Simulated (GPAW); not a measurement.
Several settings converged on a (111) slab of Si (cut from a parent of space group no. 227; 6 atoms in the cell)

```yaml
crystal:
  lattice:
    - [3.82878, 0.00000, 0.00000]
    - [1.91439, 3.31582, 0.00000]
    - [0.00000, 0.00000, 22.59698]
  atoms:
    - { symbol: Si, position: [0.25000, 0.25000, 0.30978] }
    - { symbol: Si, position: [0.25000, 0.25000, 0.41354] }
    - { symbol: Si, position: [0.58333, 0.58333, 0.44812] }
    - { symbol: Si, position: [0.58333, 0.58333, 0.55188] }
    - { symbol: Si, position: [0.91667, 0.91667, 0.58647] }
    - { symbol: Si, position: [0.91667, 0.91667, 0.69022] }
```

Base method: PBEsol, GPAW PAW datasets PBEsol (made by gpaw-setup) (plane waves; GPAW 25.7.0).

Base settings: mode = pw; ecut = 550 eV; xc = PBEsol; kpts = 3 3 1; mesh shift (steps) = 0 0 0; occupations.name = fermi-dirac; occupations.width = 0.01 eV; nbands = -10; convergence.density = 1e-05 e/electron; convergence.energy = 1e-05 eV/electron.

The count of work is k-points × plane waves × bands × iterations; it is no time. Core times come from one kind of shared machine, to one figure; runs under 30 s give none.

**The vacuum**

The mesh stays at the base's, so the ladder's end is converged at best in this setting alone.

Only quantities that move along the ladder and can be compared are tabulated.

```csv
vacuum between outermost atoms (Å),free energy less the last step's (meV/atom),largest difference of a force vector from the last step's (eV/Å),count of work / last,core time / last (rough)
3.0,-39.78,1.371,0.34,0.4
4.0,1.47,0.175,0.27,–
5.0,1.34,0.034,0.26,0.4
6.0,0.14,0.006,0.27,–
7.0,-0.08,0.003,0.41,0.4
8.0,-0.06,0.001,0.39,0.4
10.0,-0.01,0.000,0.44,0.5
12.0,0.00,0.000,0.50,0.5
14.0,0.00,0.000,0.64,0.7
17.0,0.00,0.000,0.68,0.7
20.0,0.00,0.000,0.72,0.8
30.0,0.00,0.000,1.0,1
```

Smallest vacuum between outermost atoms (Å) that holds the free energy within 0.5 meV/atom of the last step, with all finer ones: 6.0, at 0.27 of the last step's count of work; the step before is off by 1.3 meV/atom.

Smallest vacuum between outermost atoms (Å) that holds the forces within 0.02 eV/Å of the last step, with all finer ones: 6.0, at 0.27 of the last step's count of work; the step before is off by 0.034 eV/Å.

**The k-point mesh**

Only quantities that move along the ladder and can be compared are tabulated.

| kpts | free energy less the last step's (meV/atom) | largest difference of a force vector from the last step's (eV/Å) | count of work / last | core time / last (rough) |
|---|---|---|---|---|
| 2 2 1 | 265.11 | 0.464 | 0.050 | 0.1 |
| 3 3 1 | 159.08 | 0.370 | 0.10 | 0.2 |
| 4 4 1 | 42.27 | 0.167 | 0.10 | 0.2 |
| 5 5 1 | 9.93 | 0.091 | 0.096 | 0.1 |
| 6 6 1 | 8.19 | 0.161 | 0.19 | 0.2 |
| 7 7 1 | 1.36 | 0.021 | 0.14 | 0.2 |
| 9 9 1 | -1.00 | 0.034 | 0.23 | 0.2 |
| 10 10 1 | 1.57 | 0.029 | 0.31 | 0.4 |
| 12 12 1 | -0.84 | 0.023 | 0.36 | 0.4 |
| 16 16 1 | 0.63 | 0.007 | 0.62 | 0.5 |
| 22 22 1 | 0.00 | 0.000 | 1.0 | 1 |

Coarsest kpts that holds the forces within 0.01 eV/Å: not settled: the last two steps still differ by 0.007 eV/Å, over half the tolerance, so the ladder does not show it.

Coarsest kpts that holds the free energy within 2 meV/atom of the last step, with all finer ones: 7 7 1, at 0.14 of the last step's count of work and about 0.2 of the last step's time; the step before is off by 8.2 meV/atom.

**The plane-wave cutoff**

The mesh stays at the base's, so the ladder's end is converged at best in this setting alone.

Only quantities that move along the ladder and can be compared are tabulated.

```csv
ecut,free energy less the last step's (meV/atom),count of work / last,core time / last (rough)
275 eV,1.93,0.15,0.2
330 eV,1.16,0.19,0.2
385 eV,0.85,0.24,0.2
470 eV,0.52,0.27,0.1
550 eV,0.29,0.44,0.2
660 eV,0.15,0.44,0.2
825 eV,0.05,0.67,0.5
1100 eV,0.00,1.0,1
```

Coarsest ecut that holds the free energy within 1 meV/atom of the last step, with all finer ones: 385 eV, at 0.24 of the last step's count of work and about 0.2 of the last step's time; the step before is off by 1.2 meV/atom.

On the base run: the starting cell has typed, rounded lattice constants, without a prior relaxation at this level. The slab is cut from that crystal, and its faces are unrelaxed. The cut is not the usual (111) one: each outermost atom keeps only one bond and has three dangling ones, where the usual face has one per surface atom. Its lattice was rescaled by up to half a per cent. Spin polarisation is off, though cut faces can carry moments; the slab shows no gap. Without a gap this mesh is coarse (it stands for a supercell whose shortest in-plane vector is 11 Å).

Left out of this page: 1 run of the series outside the window shown, repeating another row's setting, or not comparable.
